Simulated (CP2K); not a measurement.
Several settings converged on a (100) slab of SnO2 (cut from a parent of space group no. 136; 6 atoms in the cell)

```
SnO2
1.0
    4.72578     0.00000     0.00000
    0.00000     3.18043     0.00000
    0.00000     0.00000    18.18709
Sn O
2 4
Direct
  0.00000   0.00000   0.56496
  0.50000   0.50000   0.43504
  0.30700   0.00000   0.38489
  0.19300   0.50000   0.51481
  0.80700   0.50000   0.61511
  0.69300   0.00000   0.48519
```

Base method: PBE, GPW, DZVP-MOLOPT-SR-GTH basis, GTH-PBE potentials (GTH_POTENTIALS) run with CP2K 2026.2.

Base settings: CUTOFF = 450 Ry; REL_CUTOFF = 40 Ry; SMEAR/METHOD = FERMI_DIRAC; ELECTRONIC_TEMPERATURE = 116.05 K; KPOINTS/SCHEME = MONKHORST-PACK 3 4 1; GAMMA_CENTERED = T; XC_FUNCTIONAL = PBE; Sn/BASIS_SET = DZVP-MOLOPT-SR-GTH; Sn/POTENTIAL = GTH-PBE-q4; O/BASIS_SET = DZVP-MOLOPT-SR-GTH.

**The vacuum**

The mesh stays at the base's, so the ladder's end is converged at best in this setting alone.

Only quantities that move along the ladder and can be compared are tabulated; forces are left out, as grid noise moves with the cell; the gap is left out on so coarse a mesh.

```tsv
vacuum between outermost atoms (Å)	free energy less the last step's (meV/atom)
3.0	-18.98
4.0	-4.05
5.0	-1.00
6.0	-1.64
7.0	-1.13
8.0	0.03
10.0	-0.44
12.0	-1.10
14.0	-0.15
17.0	-0.27
20.0	-0.38
25.0	-1.12
30.0	0.00
```

Smallest vacuum between outermost atoms (Å) that holds the free energy within 5 meV/atom of the last step, with all finer ones: 4.0; the step before is off by 19 meV/atom.

**The k-point mesh**

Moved along: GAMMA_CENTERED.

Only quantities that move along the ladder and can be compared are tabulated.

```csv
KPOINTS/SCHEME,free energy less the last step's (meV/atom),largest difference of a force vector from the last step's (eV/Å),gap on the mesh (eV)
MONKHORST-PACK 2 2 1,121.60,0.324,1.445
MONKHORST-PACK 2 3 1,16.31,0.040,1.375
MONKHORST-PACK 3 4 1,3.05,0.007,1.407
MONKHORST-PACK 3 5 1,0.75,0.003,1.415
MONKHORST-PACK 4 6 1,0.17,0.000,1.380
MONKHORST-PACK 5 7 1,0.05,0.000,1.386
MONKHORST-PACK 5 8 1,0.01,0.000,1.397
MONKHORST-PACK 6 9 1,0.00,0.000,1.380
MONKHORST-PACK 7 10 1,0.00,0.000,1.382
MONKHORST-PACK 8 12 1,0.00,0.000,1.380
MONKHORST-PACK 10 14 1,0.00,0.000,1.386
MONKHORST-PACK 11 17 1,0.00,0.000,1.383
MONKHORST-PACK 13 19 1,0.00,0.000,1.379
```

Coarsest KPOINTS/SCHEME that holds the free energy within 5 meV/atom of the last step, with all finer ones: MONKHORST-PACK 3 4 1; the step before is off by 16 meV/atom.

Coarsest KPOINTS/SCHEME that holds the forces within 0.02 eV/Å of the last step, with all finer ones: MONKHORST-PACK 3 4 1; the step before is off by 0.040 eV/Å.

The gap on the mesh jumps up and down from mesh to mesh; it is no smooth measure of convergence.

**The cutoff of the density grid**

The mesh stays at the base's, so the ladder's end is converged at best in this setting alone.

Only quantities that move along the ladder and can be compared are tabulated; the gap is left out on so coarse a mesh.

| CUTOFF | free energy less the last step's (meV/atom) | largest difference of a force vector from the last step's (eV/Å) |
|---|---|---|
| 270 Ry | -2.96 | 0.342 |
| 320 Ry | -2.83 | 0.126 |
| 380 Ry | -1.30 | 0.179 |
| 450 Ry | 1.19 | 0.126 |
| 540 Ry | -0.08 | 0.108 |
| 680 Ry | -0.24 | 0.055 |
| 900 Ry | 0.00 | 0.000 |

Coarsest CUTOFF that holds the forces within 0.02 eV/Å: not settled: the last two steps still differ by 0.055 eV/Å, over half the tolerance, so the ladder does not show it.

Coarsest CUTOFF that holds the free energy within 2 meV/atom of the last step, with all finer ones: 380 Ry; the step before is off by 2.8 meV/atom.

Two neighbours can agree and both be off: 270 Ry and 320 Ry differ by 0.12 meV/atom in the free energy, yet lie about 2.8 meV/atom from the last step.

On the base run: the starting cell has typed, rounded lattice constants, without a prior relaxation at this level. The slab is cut from that crystal, and its faces are unrelaxed. Its lattice was rescaled by up to half a per cent. Spin polarisation is off, though cut faces can carry moments; a gap of a slab can lie between surface states. Values carry the incompleteness of an atom-centred basis. In the base run, forces exceed 1 eV/Å.

Left out of this page: 1 run of the series unsound by tests on forces, stress, charge or solver warnings.
